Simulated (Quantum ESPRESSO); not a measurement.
**Short convergence ladders for NiSi2 (I4mm, 3 atoms in the cell)**

```
CELL_PARAMETERS angstrom
      1.90699    -1.90699     2.69688
      1.90699     1.90699     2.69688
     -1.90699    -1.90699     2.69688
ATOMIC_POSITIONS crystal
  Si 0.50000 0.75000 0.25000
  Si 0.50000 0.25000 0.75000
  Ni 0.01854 0.99073 0.99073
```

Base method: PBE, PSlibrary ultrasoft (PBE) pseudopotentials (plane waves; Quantum ESPRESSO 7.5).

Base settings: ecutwfc = 50 Ry; ecutrho = 300 Ry; occupations = smearing; smearing = gaussian; degauss = 0.0073499 Ry; potentials = {Si: Si.pbe-n-rrkjus_psl.1.0.0.UPF, Ni: Ni.pbe-n-rrkjus_psl.1.0.0.UPF}; K_POINTS = automatic 4 4 4 0 0 0; conv_thr = 1e-09 Ry; mixing_beta = 0.7.

The count of work is k-points × plane waves × bands × iterations; it is no time. 

**The cutoff for other potential files**

Level: DFT, PBE, plane waves, PseudoDojo standard norm-conserving (PBE) pseudopotentials.

In this ladder: ecutrho = default; pseudopotentials = {Si: Si.upf, Ni: Ni.upf}.

The second cell is the first with its lattice scaled by 0.98.

The mesh stays at the base's, so the ladder's end is converged at best in this setting alone.

Only quantities that move along the ladder and can be compared are tabulated.

| ecutwfc | free energy less the last step's (meV/atom) | energy of the compressed cell less the first (meV/atom) | pressure (GPa) | largest difference of a force vector from the last step's (eV/Å) | count of work / last |
|---|---|---|---|---|---|
| 45 Ry | 12706.78 | -101.04 | -539.11 | 0.054 | 0.12 |
| 55 Ry | 3562.97 | -25.52 | -222.51 | 0.030 | 0.15 |
| 70 Ry | 286.67 | 50.47 | -26.75 | 0.005 | 0.21 |
| 85 Ry | 7.91 | 50.66 | 4.10 | 0.000 | 0.28 |
| 100 Ry | 0.72 | 50.74 | 5.66 | 0.000 | 0.39 |
| 120 Ry | 0.48 | 50.72 | 5.64 | 0.000 | 0.47 |
| 150 Ry | 0.33 | 50.72 | 5.65 | 0.000 | 0.71 |
| 200 Ry | 0.00 | 50.70 | 5.65 | 0.000 | 1.0 |

Coarsest ecutwfc that holds the energy of the compressed cell less the first within 0.2 meV/atom of the last step, with all finer ones: 85 Ry, at 0.28 of the last step's count of work; the step before is off by 0.23 meV/atom.

Coarsest ecutwfc that holds the free energy within 1 meV/atom of the last step, with all finer ones: 100 Ry, at 0.39 of the last step's count of work; the step before is off by 7.9 meV/atom.

Coarsest ecutwfc that holds the pressure within 0.2 GPa of the last step, with all finer ones: 100 Ry, at 0.39 of the last step's count of work; the step before is off by 1.6 GPa.

The energy difference between the two cells stays within 1 meV/atom of the last step's from 70 Ry on, the total only from 100 Ry on: much of the error is common to both cells and cancels.

At the lowest cutoff the pressure lies 545 GPa under the last step's, the usual sign of Pulay stress in an incomplete plane-wave basis.

**The density cutoff**

The second cell is the first with its lattice scaled by 0.98.

The mesh stays at the base's, so the ladder's end is converged at best in this setting alone.

Only quantities that move along the ladder and can be compared are tabulated.

```tsv
ecutrho	free energy less the last step's (meV/atom)	energy of the compressed cell less the first (meV/atom)	pressure (GPa)
100 Ry	-4.07	51.96	5.67
150 Ry	-0.11	51.15	5.36
200 Ry	-0.08	50.90	5.36
250 Ry	0.04	50.93	5.35
300 Ry	-0.05	50.94	5.35
400 Ry	-0.03	50.93	5.35
500 Ry	-0.01	50.93	5.35
600 Ry	0.00	50.93	5.35
800 Ry	0.00	50.93	5.35
```

Coarsest ecutrho that holds the pressure within 0.2 GPa of the last step, with all finer ones: 150 Ry; the step before is off by 0.32 GPa.

Coarsest ecutrho that holds the free energy within 2 meV/atom of the last step, with all finer ones: 150 Ry; the step before is off by 4.1 meV/atom.

Coarsest ecutrho that holds the energy of the compressed cell less the first within 0.5 meV/atom of the last step, with all finer ones: 150 Ry; the step before is off by 1.0 meV/atom.

On the base run: the starting cell has typed, rounded lattice constants, without a prior relaxation at this level. Its lattice was rescaled by up to half a per cent. One atom was moved a little off its site on purpose. Spin polarisation is off. In the base run, with a pressure of about 5 GPa the cell is away from its equilibrium volume at this level. Without a gap this mesh is coarse (it stands for a supercell whose shortest vector is 15 Å).
